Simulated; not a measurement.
V2O5: biaxial strain −1.83 %, plane normal [001], relaxed out of plane

Start from V₂O₅ (space group P2_1/m, No. 11; a cell from a computed database, its experimental status unchecked; layered, stacked along the Cartesian z axis).

```yaml
crystal:
  lattice:
    - [6.24699, 0.00000, 0.00000]
    - [0.00000, 3.54023, 0.00000]
    - [-0.13592, 0.00000, 7.70659]
  atoms:
    - { symbol: V, position: [0.74684, 0.75000, 0.25764] }
    - { symbol: V, position: [0.25316, 0.25000, 0.74236] }
    - { symbol: V, position: [0.19550, 0.75000, 0.09123] }
    - { symbol: V, position: [0.80450, 0.25000, 0.90877] }
    - { symbol: O, position: [0.74356, 0.25000, 0.17897] }
    - { symbol: O, position: [0.25644, 0.75000, 0.82103] }
    - { symbol: O, position: [0.04375, 0.75000, 0.27546] }
    - { symbol: O, position: [0.95625, 0.25000, 0.72454] }
    - { symbol: O, position: [0.44309, 0.75000, 0.16315] }
    - { symbol: O, position: [0.55691, 0.25000, 0.83685] }
    - { symbol: O, position: [0.14523, 0.25000, 0.03015] }
    - { symbol: O, position: [0.85477, 0.75000, 0.96985] }
    - { symbol: O, position: [0.68844, 0.75000, 0.45419] }
    - { symbol: O, position: [0.31156, 0.25000, 0.54581] }
```

Cartesian axes are those of the cell as printed.

Modification: compressive biaxial strain of 1.83 % in the plane normal to [001], as in epitaxy on a mismatched substrate; the out-of-plane cell vector and the atoms relax.

Calculations: PBEsol (PAW; 420 eV plane waves; without spin-orbit coupling). k-mesh 8×5×4 (Γ-centred); smearing 0.05 eV (Fermi–Dirac), for the changed cell.

- Volume per atom = 12.24 Å³ (base 12.17 Å³)
- Space group = P2_1/m (No. 11) (base P2_1/m (No. 11))
- Shortest interatomic distance = 1.564 Å (base 1.564 Å)
- Pressure (mean of the normal stresses, compression positive) = 2.91 GPa (base 0.00 GPa)
- Band gap = 1.65 eV (an upper bound: an edge found on the path is not a true extremum; the changed cell) (base 1.52 eV)
- Out-of-plane strain = +4.33 %
- Ratio −ε⊥/ε∥ = 2.37

Final structure (turned so that z lies close to the plane normal; the second cell vector is slightly tilted out of the xy plane):

```
CELL_PARAMETERS angstrom
      3.47545     0.00000     0.00000
      0.00000     6.13246     0.04960
      0.00000     0.19633     8.04227
ATOMIC_POSITIONS crystal
  V  0.75000 0.24920 0.25593
  V  0.25000 0.75080 0.74407
  V  0.75000 0.80418 0.08979
  V  0.25000 0.19582 0.91021
  O  0.25000 0.25261 0.17716
  O  0.75000 0.74739 0.82284
  O  0.75000 0.94545 0.26972
  O  0.25000 0.05455 0.73028
  O  0.75000 0.55035 0.15710
  O  0.25000 0.44965 0.84290
  O  0.25000 0.85656 0.02640
  O  0.75000 0.14344 0.97360
  O  0.75000 0.30619 0.44408
  O  0.25000 0.69381 0.55592
```

Cost of the whole job for the changed cell (relaxation, final SCF and bands): very roughly 30 core-minutes.

Whether these cells are dynamically stable was not tested. Starting moments set on the base died away, as expected for V⁵⁺ with its empty d shell. All final runs are without spin polarisation. No dispersion term is included in the PBEsol runs, so the layer spacing and the out-of-plane strain are uncertain.
